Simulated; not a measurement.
Pressure series in HfN

Consider HfN in the rock salt structure (space group Fm-3m, No. 225; a = 4.548 Å).

Cell and atoms are relaxed at each pressure.

Calculations: Kohn–Sham DFT with the PBE functional, run with PAW and 420 eV plane waves, spin-orbit coupling left out.

Notes on the quantities. enthalpy: H = E + PV relative to the base's energy.

```csv
case,enthalpy,shortest interatomic distance,density
base,–,2.274 Å,13.59 g/cm³
pressure −2 GPa,-0.15 eV/atom,2.280 Å,13.49 g/cm³
pressure −1 GPa,-0.07 eV/atom,2.277 Å,13.54 g/cm³
pressure 3 GPa,+0.22 eV/atom,2.266 Å,13.74 g/cm³
pressure 7 GPa,+0.51 eV/atom,2.255 Å,13.94 g/cm³
pressure 15 GPa,+1.07 eV/atom,2.236 Å,14.31 g/cm³
pressure 30 GPa,+2.10 eV/atom,2.204 Å,14.92 g/cm³
pressure 50 GPa,+3.40 eV/atom,2.170 Å,15.65 g/cm³
pressure 75 GPa,+4.95 eV/atom,2.134 Å,16.44 g/cm³
pressure 100 GPa,+6.44 eV/atom,2.104 Å,17.15 g/cm³
```

Load acts through the strain it causes; cell and atoms are relaxed under it. Relaxations started from symmetric cells, and stability against distortions was not tested. Competing phases were not computed, and the real material may leave this structure well within this range. All final runs are without spin polarisation. An odd electron count without spin: HfN.
